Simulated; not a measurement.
```xyz
2
Lattice="0.0000 1.7255 1.7255 1.7255 0.0000 1.7255 1.7255 1.7255 0.0000" Properties=species:S:1:pos:R:3 pbc="T T T"
C      0.0000     0.0000     0.0000
C      0.8627     0.8627     0.8627
```

Method: r2SCAN, finite-displacement electron-phonon coupling, linearised Boltzmann equation (plane waves, PAW, scalar-relativistic). Condition of this run: hydrostatic pressure 50 GPa (the target of the relaxation). Cell: relaxed with this functional, without spin-orbit coupling, then loaded as said.

Problem. What phonon-limited electron drift mobility does this give at 300 K?

Solution. 1840 cm²/(V·s).

Scattering by harmonic phonons alone: no impurities, screening or carrier-carrier scattering, bands fixed at 0 K. The fine mesh is 128×128×128; on 64×64×64 the mobility comes to 1886 cm²/(V·s). The mesh was bound by memory.
